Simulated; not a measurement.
A geometry from early in the relaxation of a Ta slab with (100) faces (13 atoms a cell, 13 planes), at the in-plane lattice given.

```
CELL_PARAMETERS angstrom
      3.31000     0.00000     0.00000
      0.00000     3.31000     0.00000
      0.00000     0.00000    37.00000
ATOMIC_POSITIONS crystal
  Ta 0.00000 0.00000 0.22152
  Ta 0.50000 0.50000 0.25651
  Ta 0.00000 0.00000 0.30259
  Ta 0.50000 0.50000 0.35084
  Ta 0.00000 0.00000 0.39505
  Ta 0.50000 0.50000 0.43954
  Ta 0.00000 0.00000 0.48459
  Ta 0.50000 0.50000 0.52965
  Ta 0.00000 0.00000 0.57414
  Ta 0.50000 0.50000 0.61835
  Ta 0.00000 0.00000 0.66660
  Ta 0.50000 0.50000 0.71268
  Ta 0.00000 0.00000 0.74767
```

Model: 13-atom slab, 9x9x1 mesh, Fermi-Dirac 0.1 eV, dipole correction, one frame; symmetry of the start imposed; no spin, no spin-orbit, no U.

Task: Which of the free atoms feel forces over three tenths of the largest in PBE run with an electronic-structure code, and what are they?

Result: 

| atom | Fx (eV/Å) | Fy | Fz |
|---|---|---|---|
| Ta2 | 0.00 | 0.00 | 1.67 |
| Ta12 | 0.00 | 0.00 | -1.67 |
| Ta1 | 0.00 | 0.00 | -1.52 |
| Ta13 | 0.00 | 0.00 | 1.52 |
| Ta4 | 0.00 | 0.00 | -0.51 |
| Ta10 | 0.00 | 0.00 | 0.51 |
